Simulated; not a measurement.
A run: PbTiO3 with a change (biaxial strain +1.24 %, plane normal [001], relaxed out of plane); DFT with r2SCAN, PAW potentials and a 500 eV plane-wave cutoff, scalar-relativistic without spin-orbit coupling, earlier PAW set.

Input:

Input:
```yaml
crystal:
  lattice:
    - [3.9843115761, 0, 0]
    - [0, 3.9843115761, 0]
    - [0, 0, 3.9111110671]
  atoms:
    - { symbol: Pb, position: [0, 0, 0] }
    - { symbol: Ti, position: [0.5, 0.5, 0.5] }
    - { symbol: O, position: [0, 0.5, 0.5] }
    - { symbol: O, position: [0.5, 0.5, 0] }
    - { symbol: O, position: [0.5, 0, 0.5] }
basis: { ecutwfc: 500, ecutrho_ratio: 4, xc_grid: 4, fft_grid_basis: typed }
kpoints: { mp_grid: { grid: [8, 8, 8] } }
hamiltonian:
  xc: r2scan
  dispersion: none
  pseudopotentials: { paw: { folder: ./paw }, kind: paw }
scf: { occupations: { method: fermi_dirac, width: 0.05 } }
relax: { f_tol: 0.005, max_steps: 50, cell: { stress_tol: 0.01, fix: [a, b, gamma] } }
output: { forces: true, stress: true }
checkpoint: { write: state.ck, write_every: 1000 }
```

Output (explanatory and most iteration lines left out):

```
Relaxation: its limit of steps is 50 (relax.max_steps)
Pseudopotential: Pb, paw, valence charge 14
Pseudopotential: Ti, paw, valence charge 12
Pseudopotential: O, paw, valence charge 6
Crystal: 5 atoms, lattice volume = 62.088 Å³
Basis set: ecut = 500 eV, 1559 PW (Γ), exchange–correlation on 120×120×120 points (64 copies of the dense FFT grid, shifted against one another)
Bands: 27, of which v1, the nominal top of the filled ones, is band 22 counted from 1 (21 counted from 0)
Symmetry: 16 space group operations
Space group: P4/mmm (ITA 123), of the structure as read, at distance tolerance 4.0e-5 Å
k-points: 75 of 512
Functional: x = r2scan, c = r2scan; τ floored in thin density (d = 2e-4 eV/Å³)
SCF iter   1: F=—  HF=-16138.082956 eV  |F-HF|=—  |Δ(HF+E_count)|=         —  Δρ=6.30e-2  dr2=3.17e0  dr2_τ=3.95e-1  ethr=3.10e-3  ⟨swp⟩=6.3  Hψ=8093  notcnv=0
SCF iter   2: F=—  HF=-16137.852634 eV  |F-HF|=—  |Δ(HF+E_count)|=   2.30e-1  Δρ=3.55e-2  dr2=8.95e-1  dr2_τ=8.04e-2  ethr=3.10e-3  ⟨swp⟩=2.1  Hψ=4296  notcnv=0  defer=48
SCF 1 converged in 9 iterations: F = -16137.802303 eV  dr2 = 1.51e-8
relax step   1: F+E_penalty+E_count = -16137.80230332 eV  Δ(F+E_penalty+E_count) = +0.000e0 eV  max|allowed force component| = 4.733e-29 eV/Å  Δτ_max = 0.0000 Å  P = -3.323 GPa  Ω = 62.088 Å³  fix = [a, b, gamma]  reactions: a -4.430, b -4.430 GPa  (9 SCF iters, dr2 threshold 1.00e-7 eV, accepted)
[... steps on the carried basis left out ...]
relax step   3: F+E_penalty+E_count = -16137.80315096 eV  Δ(F+E_penalty+E_count) = -1.651e-4 eV  max|allowed force component| = 1.489e-28 eV/Å  Δτ_max = 0.0000 Å  P = -2.678 GPa  Ω = 61.877 Å³  energy of the carried Pulay correction = +1.185e-4 eV  fix = [a, b, gamma]  reactions: a -4.022, b -4.022 GPa  (4 SCF iters, dr2 threshold 5.00e-7 eV, accepted)
Crystal: 5 atoms, lattice volume = 61.877 Å³
SCF iter   1: F=—  HF=-16137.803037 eV  |F-HF|=—  |Δ(HF+E_count)|=         —  Δρ=1.97e-5  dr2=9.90e-8  dr2_τ=5.80e-8  ethr=1.57e-8  ⟨swp⟩=4.1  Hψ=15082  notcnv=0
SCF iter   2: F=—  HF=-16137.803035 eV  |F-HF|=—  |Δ(HF+E_count)|=   1.64e-6  Δρ=1.15e-5  dr2=3.71e-8  dr2_τ=6.91e-9  ethr=2.25e-10  ⟨swp⟩=2.1  Hψ=2922  notcnv=0
SCF 4 converged in 7 iterations: F = -16137.803036 eV  dr2 = 4.49e-13
SCF converged after 7 iterations
Free energy (F): -16137.803036 eV
Internal energy: -16137.803036 eV  (E = F + TS)
E sigma→0 (E₀):  -16137.803036 eV
Fermi energy:    11.374624 eV
--- Forces (eV/Å), atoms counted from 1 ---
  atom   1  Pb    -0.00000000     0.00000000     0.00000000
  atom   2  Ti     0.00000000     0.00000000     0.00000000
  atom   3  O      0.00000000     0.00000000     0.00000000
  atom   4  O      0.00000000    -0.00000000     0.00000000
  atom   5  O     -0.00000000     0.00000000     0.00000000
--- Stress (GPa, compression-positive) ---
       -4.020742       0.000000       0.000000
        0.000000      -4.020742       0.000000
        0.000000       0.000000       0.009096
  P = ⅓ Tr σ = -2.6775 GPa (-26.775 kbar)
--- Relaxed structure (3 steps of the walk, 3 accepted, 1 SCFs on fresh bases) ---
  cell:  # Å, volume = 61.8768 Å³
    - [3.9843115761, 0.0, 0.0]
    - [0.0, 3.9843115761, 0.0]
    - [0.0, 0.0, 3.8978163542087785]
  atoms:
    - { symbol: Pb, position: [-4.350405124533257e-35, -8.157009608763086e-36, 0.0] }
    - { symbol: Ti, position: [0.49999999999999994, 0.49999999999999994, 0.49999999999999994] }
    - { symbol: O, position: [1.6918242152098374e-35, 0.49999999999999994, 0.49999999999999994] }
    - { symbol: O, position: [0.49999999999999994, 0.49999999999999994, 0.0] }
    - { symbol: O, position: [0.49999999999999994, 2.416891735897238e-36, 0.49999999999999994] }
```

With Pb present, leaving out spin-orbit coupling can change the band edges. No phonon test of stability was made. All final runs are without spin polarisation. The cell was made from PbTiO$_{3}$ in the cubic perovskite structure (space group Pm-3m, No. 221) by this change: biaxial strain +1.24 %, plane normal [001], relaxed out of plane. Many cubic perovskites are stable only at high temperature; tilts and polar distortions were not tested. This is not the structure that PbTiO3 has at room temperature and ambient pressure.
